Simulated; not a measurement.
This concerns the reaction energy. Reaction: 1/3 MgC24 (P6/mmm) + Mg (hcp) → 4/3 MgC6 (P6/mmm). The sign is products less reactants.

MgC6 (P6/mmm), 7 atoms in the cell; this is a structure built by hand that this text hasn't matched to a measured one, k-point mesh 10×12×12 on the run's own vectors.
```
CELL_PARAMETERS angstrom
      0.00000     0.00000     4.00124
      4.35206     0.00000     0.00000
     -2.17603     3.76899     0.00000
ATOMIC_POSITIONS crystal
  C  0.00000 0.33468 0.33468
  C  0.00000 0.33468 0.00000
  C  0.00000 0.00000 0.66532
  C  0.00000 0.00000 0.33468
  C  0.00000 0.66532 0.00000
  C  0.00000 0.66532 0.66532
  Mg 0.50000 0.00000 0.00000
```

MgC24 (P6/mmm), 25 atoms in the cell; this is a structure built by hand that this text hasn't matched to a measured one, k-point mesh 9×5×5 on the run's own vectors.
```xyz
25
Lattice="0.0000 0.0000 4.1046 8.5855 0.0000 0.0000 -4.2927 7.4352 0.0000" Properties=species:S:1:pos:R:3 pbc="T T T"
C      0.7266     1.2585     0.0000
C      1.4531     0.0000     0.0000
C      2.8662     2.4847     0.0000
C      3.5849     1.2399     0.0000
C      2.8540     4.9432     0.0000
C      3.5740     3.7106     0.0000
C      5.0005     1.2399     0.0000
C      5.7079     0.0000     0.0000
C      5.0114     3.7106     0.0000
C      5.7192     2.4847     0.0000
C     -3.5662     6.1768     0.0000
C     -2.8540     4.9432     0.0000
C      7.1467     2.4920     0.0000
C      7.8589     1.2585     0.0000
C     -1.4265     4.9505     0.0000
C     -0.7187     3.7246     0.0000
C      2.8776     0.0000     0.0000
C     -0.7078     6.1954     0.0000
C      0.7187     3.7246     0.0000
C      1.4388     2.4920     0.0000
C      0.7078     6.1954     0.0000
C      1.4265     4.9505     0.0000
C      7.1323     0.0000     0.0000
C      3.5662     6.1768     0.0000
Mg     0.0000     0.0000     2.0523
```

Mg (hcp, P6₃/mmc), 2 atoms in the cell, k-point mesh 24×24×12 on the run's own vectors. Conventional cell: a = 3.195 Å, b = 3.195 Å, c = 5.197 Å, α = 90.00°, β = 90.00°, γ = 120.00°.

All numbers come from an electronic-structure code, plane waves with PAW, the program's default PAW set, cutoff 420 eV, 500 eV for r2SCAN. The structures are at rest with PBE; other levels are single points on them. Neutral cells; Fermi-Dirac smearing of at most 0.10 eV in the solids, energies taken to zero width. The lattices are those relaxed with PBE, so at other levels the solids can be strained, which adds to the spread. Larger cells are relaxed from a start prepared with the learned potential CHGNet, on a coarser mesh till forces fall under 0.03 eV/Å, which some starts already meet. A dispersion term (D3(BJ), or D4 for r2SCAN) was computed beside these levels and is taken off wherever the name lacks it. Static lattices, no vibrational contributions. The structures are the rest points that the relaxations reached, not proven lowest.

Q: Predict the value from r2SCAN.

A: 1.52 eV, for 1/3 MgC24 (P6/mmm) + Mg (hcp) → 4/3 MgC6 (P6/mmm).

Q: List the value at the remaining levels and say how far they part.

A: 
| Level | value (eV) | less r2SCAN |
|---|---|---|
| PBE | 1.69 | 0.17 |

The levels span 0.17 eV, from r2SCAN (1.52) to PBE (1.69).
